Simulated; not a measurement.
```
CELL_PARAMETERS angstrom
      0.00000     2.17840     2.17840
      2.17840     0.00000     2.17840
      2.17840     2.17840     0.00000
ATOMIC_POSITIONS crystal
  C  0.25000 0.25000 0.25000
  Si 0.00000 0.00000 0.00000
```

Another polymorph of this substance is known too; which is more stable was not tested here. Dynamical quadrupoles are not included in the interpolation of the phonons between the solved wave vectors.

**Question.** What linear thermal expansion coefficient does quasi-harmonic lattice dynamics on PBEsol give at 750 K, and what isobaric heat capacity per mole of formula units and Grüneisen parameter?

**Answer.** α = 4.9 × 10⁻⁶ K⁻¹; C_P = 45.0 J/(mol K); γ = 0.87. Whether this phase is the stable one at each condition was not tested.

The PAW data sets were generated under PBE and serve the other functionals too.
